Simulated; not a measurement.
Start of a relaxation of Co-slab on cBN(111), H below, bare-slab (a run towards one local minimum of the spacing) (facing Co atop B, held by symmetry; layers strained to one cell; started ferromagnetic):

```yaml
crystal:
  lattice:
    - [2.54673, 0.00000, 0.00000]
    - [-1.27336, 2.20553, 0.00000]
    - [0.00000, 0.00000, 32.01300]
  atoms:
    - { symbol: N, position: [0.33333, 0.66667, 0.31393] }
    - { symbol: B, position: [0.66667, 0.33333, 0.33048] }
    - { symbol: N, position: [0.66667, 0.33333, 0.37952] }
    - { symbol: B, position: [0.00000, 0.00000, 0.39605] }
    - { symbol: N, position: [0.00000, 0.00000, 0.44510] }
    - { symbol: B, position: [0.33333, 0.66667, 0.46164] }
    - { symbol: H, position: [0.33333, 0.66667, 0.28114] }
    - { symbol: Co, position: [0.33333, 0.66667, 0.53192], spin: 1.7 }
    - { symbol: Co, position: [0.66667, 0.33333, 0.59424], spin: 1.7 }
    - { symbol: Co, position: [0.33333, 0.66667, 0.65656], spin: 1.7 }
    - { symbol: Co, position: [0.66667, 0.33333, 0.71888], spin: 1.7 }
```

Level of theory: PBE+D3(BJ) (plane waves to 420 eV, PAW). Scalar-relativistic, without spin–orbit coupling. Its k-point mesh 18×18×1, Fermi–Dirac width 0.05 eV. A dipole correction is on.

Held fixed: the whole cell; x and y of atoms 10, 11 are held; free forces relaxed under 0.012 eV/Å.

**Question.** What does it relax into, and how much energy is released?

**Answer.** The energy falls by 0.169 eV, and the end has space group P3m1, which the start had and the run cannot lower; the largest move of an atom within the cell is 0.239 Å (Co11).

```yaml
crystal:
  lattice:
    - [2.54673, 0.00000, 0.00000]
    - [-1.27336, 2.20553, 0.00000]
    - [0.00000, 0.00000, 32.01300]
  atoms:
    - { symbol: N, position: [0.33333, 0.66667, 0.31768] }
    - { symbol: B, position: [0.66667, 0.33333, 0.33405] }
    - { symbol: N, position: [0.66667, 0.33333, 0.38174] }
    - { symbol: B, position: [0.00000, 0.00000, 0.39910] }
    - { symbol: N, position: [0.00000, 0.00000, 0.44692] }
    - { symbol: B, position: [0.33333, 0.66667, 0.46390] }
    - { symbol: H, position: [0.33333, 0.66667, 0.28524] }
    - { symbol: Co, position: [0.33333, 0.66667, 0.52858], spin: 1.7 }
    - { symbol: Co, position: [0.66667, 0.33333, 0.58904], spin: 1.7 }
    - { symbol: Co, position: [0.33333, 0.66667, 0.65179], spin: 1.7 }
    - { symbol: Co, position: [0.66667, 0.33333, 0.71141], spin: 1.7 }
```
